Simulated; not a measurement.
The parent structure is Zn in the hcp (Mg type) structure (space group P6_3/mmc, No. 194).

```
Zn
1.0
    2.58077     0.00000     0.00000
   -1.29038     2.23501     0.00000
    0.00000     0.00000     5.10532
Zn
2
Direct
  0.33333   0.66667   0.75000
  0.66667   0.33333   0.25000
```

Level of theory: r2SCAN, no SOC. The Zn cell is not fully relaxed: it keeps a stress of 0.7 GPa in the plane and −1.2 GPa along c (compression positive), so its c/a ratio is somewhat too high for this level.

One change was made to it. Results:

| quantity | base | after |
|---|---|---|
| c/a ratio | 1.978 | 1.569 |
| density | 7.38 g/cm³ | 11.89 g/cm³ |

Problem. Name the change that was made.
(A) Zn → Fe
(B) Zn → Ga
(C) Zn → Hg
(D) Zn → Cd

Solution. C, Zn → Hg. For comparison, the c/a ratio in the other runs: Zn → Cd gives 1.957; Zn → Ga gives 1.679; Zn → Fe gives 1.732.

Fe was run ferromagnetic, and other magnetic orders were not ruled out. Cd is hcp in nature too, while Hg, Ga and Fe are not at ambient conditions. Each substituted structure was relaxed in the symmetry of its start and not tested for stability.
